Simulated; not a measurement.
Some atoms of an NVE trajectory of WC (hexagonal), cell W36C36, started from the crystal [in the run: it stayed crystalline; mean temperature 295 K (target 300 K); density 15.39 g/cm³]; time step 1.5 fs, velocity Verlet. All values below come from PBE (plane waves, PAW). On the run's last frame a denser k-mesh moved the forces by 0.035 eV/Å rms, the static pressure by 0.05 GPa and the free energy by -1 meV/atom, which is about how far such values are converged.

```tsv
atom	mass (u)	x y z (Å)	v (Å/fs)	F (eV/Å)
W11	183.840	0.02524 0.05566 5.62472	-0.001314 -0.000828 0.000835	1.0579 0.1820 0.2472
C14	12.011	1.51919 9.35211 1.46813	0.004036 0.000662 0.009559	0.0500 -0.6086 -1.7749
W43	183.840	2.99247 5.12991 2.81199	-0.001653 -0.000858 -0.000878	0.8959 -0.7551 -0.6417
C57	12.011	5.93996 1.77581 7.06752	-0.005372 0.009016 -0.006293	-0.2368 -0.6195 -0.3912
```

Problem. Give their positions one step later.

Solution. x' = x + vΔt + FΔt²/(2m), with 1 eV/(Å·u) = 0.0096485 Å/fs².
```tsv
atom	x' y' z' (Å)
W11	0.02333 0.05443 5.62599
C14	1.52529 9.35255 1.48086
W43	2.99005 5.12858 2.81064
C57	5.93169 1.78877 7.05773
```
